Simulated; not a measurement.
Abridged output:

```
Relaxation: its limit of steps is 50 (relax.max_steps)
Pseudopotential: K, paw, valence charge 9
Pseudopotential: Se, paw, valence charge 16
Crystal: 3 atoms, lattice volume = 107.404 Å³
Basis set: ecut = 420 eV, 2103 PW (Γ), exchange–correlation on 72×72×72 points (8 copies of the dense FFT grid, shifted against one another)
Bands: 21, of which v1, the nominal top of the filled ones, is band 17 counted from 1 (16 counted from 0)
Symmetry: 12 space group operations
k-points: 65 of 512
Functional: x = pbesol(κ = 0.804, μ = 0.12345679012345678), c = pbesol(β = 0.046)
SCF iter   1: F=—  HF=-8459.526628 eV  |F-HF|=—  |Δ(HF+E_count)|=         —  Δρ=2.12e-3  dr2=4.28e-3  ethr=1.77e-3  ⟨swp⟩=5.8  Hψ=6484  notcnv=0
SCF iter   2: F=—  HF=-8459.523996 eV  |F-HF|=—  |Δ(HF+E_count)|=   2.63e-3  Δρ=7.48e-4  dr2=2.48e-4  ethr=1.26e-5  ⟨swp⟩=2.0  Hψ=2800  notcnv=0
SCF 1 converged in 6 iterations: F = -8459.524076 eV  dr2 = 4.95e-9
relax step   1: F+E_penalty+E_count = -8459.52407559 eV  Δ(F+E_penalty+E_count) = +0.000e0 eV  max|allowed force component| = 4.481e-2 eV/Å  Δτ_max = 0.0000 Å  P = +0.494 GPa  Ω = 107.404 Å³  fix = [a, b, gamma]  reactions: a +0.684, b +0.684 GPa  (6 SCF iters, dr2 threshold 1.00e-7 eV, accepted)
[... steps on the carried basis left out ...]
relax step   4: F+E_penalty+E_count = -8459.52543390 eV  Δ(F+E_penalty+E_count) = -2.063e-6 eV  max|allowed force component| = 1.257e-4 eV/Å  Δτ_max = 0.0007 Å  P = +0.351 GPa  Ω = 108.118 Å³  energy of the carried Pulay correction = -1.551e-5 eV  fix = [a, b, gamma]  reactions: a +0.527, b +0.527 GPa  (5 SCF iters, dr2 threshold 4.97e-10 eV, accepted)
Crystal: 3 atoms, lattice volume = 108.118 Å³
Basis set: ecut = 420 eV, 2109 PW (Γ), exchange–correlation on 72×72×80 points (8 copies of the dense FFT grid, shifted against one another)
SCF iter   1: F=—  HF=-8459.524595 eV  |F-HF|=—  |Δ(HF+E_count)|=         —  Δρ=1.47e-4  dr2=1.32e-6  ethr=1.36e-7  ⟨swp⟩=3.5  Hψ=10090  notcnv=0
SCF iter   2: F=—  HF=-8459.525246 eV  |F-HF|=—  |Δ(HF+E_count)|=   6.52e-4  Δρ=7.43e-5  dr2=6.41e-7  ethr=3.88e-9  ⟨swp⟩=2.8  Hψ=2064  notcnv=0
SCF 5 converged in 8 iterations: F = -8459.525450 eV  dr2 = 1.16e-12
SCF converged after 8 iterations
Free energy (F): -8459.525450 eV
Internal energy: -8459.525450 eV  (E = F + TS)
E sigma→0 (E₀):  -8459.525450 eV
Fermi energy:    4.223721 eV
--- Forces (eV/Å), atoms counted from 1 ---
  atom   1  K      0.00000000    -0.00000000    -0.00013185
  atom   2  K     -0.00000000     0.00000000     0.00013185
  atom   3  Se     0.00000000     0.00000000     0.00000000
--- Stress (GPa, compression-positive) ---
        0.527172       0.000000       0.000000
        0.000000       0.527172      -0.000000
        0.000000      -0.000000      -0.000220
  P = ⅓ Tr σ = 0.3514 GPa (3.514 kbar)
--- Relaxed structure (4 steps of the walk, 4 accepted, 1 SCFs on fresh bases) ---
  cell:  # Å, volume = 108.1179 Å³
    - [5.290989803718105, 2.886748958346318e-11, 3.9810603030448985e-11]
    - [2.6454949018340526, 4.5821315811987535, 2.666892909306911e-12]
    - [2.645494901833831, -1.5273771936968954, 4.4595715160603255]
  atoms:
    - { symbol: K, position: [0.5037157059446831, 0.2481421470276584, 0.7444264410829751] }
    - { symbol: K, position: [0.4962842940553168, 0.7518578529723415, 0.2555735589170248] }
    - { symbol: Se, position: [-1.5903471089932162e-30, -2.2620869879551414e-36, 1.4291379726095188e-41] }
```

What was computed, and what are the main results?

K2Se, 3 atoms in the cell, with Kohn–Sham DFT with the PBEsol functional, run with PAW and 420 eV plane waves, no SOC. The last SCF converged to F = -8459.525450 eV, or -2819.8418 eV per atom, at a pressure of 0.35 GPa. The total energy compares only with runs of the same code, potentials and settings.

The cells carry an imposed strain or load. Stability against distortions was not tested. The cell was made from K₂Se in the anti-fluorite structure (space group Fm-3m, No. 225) by this change: biaxial strain −1.67 %, plane normal [111], relaxed out of plane.

Keys are those of the program.
